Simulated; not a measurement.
```yaml
crystal:
  lattice:
    - [0.00000, 3.03079, 3.05389]
    - [3.03079, 0.00000, 3.05389]
    - [3.03079, 3.03079, 0.00000]
  atoms:
    - { symbol: Pb, position: [0.00000, 0.00000, 0.00000] }
    - { symbol: Se, position: [0.50000, 0.50000, 0.50000] }
```

These are PBEsol with spin-orbit coupling, rigid bands (plane waves, PAW) values and carry that method's errors. Condition of this run: biaxial stress xx = yy = 1 GPa (compression positive) (the target of the relaxation; the stress computed in this run is 0.49 GPa along x and y and -0.42 GPa along z). Cell: cell and atoms relaxed with PBEsol, then loaded as said.

### Question
What conductivity effective mass do dilute holes have at 300 K?

### Answer
0.24 (x), 0.24 (y), 0.38 (z) mₑ.

### Question
What conductivity effective mass do dilute electrons have at 300 K?

### Answer
0.28 (x), 0.28 (y), 0.27 (z) mₑ.

### Question
And the band gap?

### Answer
0.34 eV at this level. This lies above the measured gap of unloaded PbSe, which doesn't rule out the usual semilocal underestimate: taken past zero, it inverts the bands at L and opens a gap again.

Rigid bands, one relaxation time for all states, no polarons. With spin-orbit coupling this level can invert the band order at L, and then gap and masses differ in kind from the real crystal's.
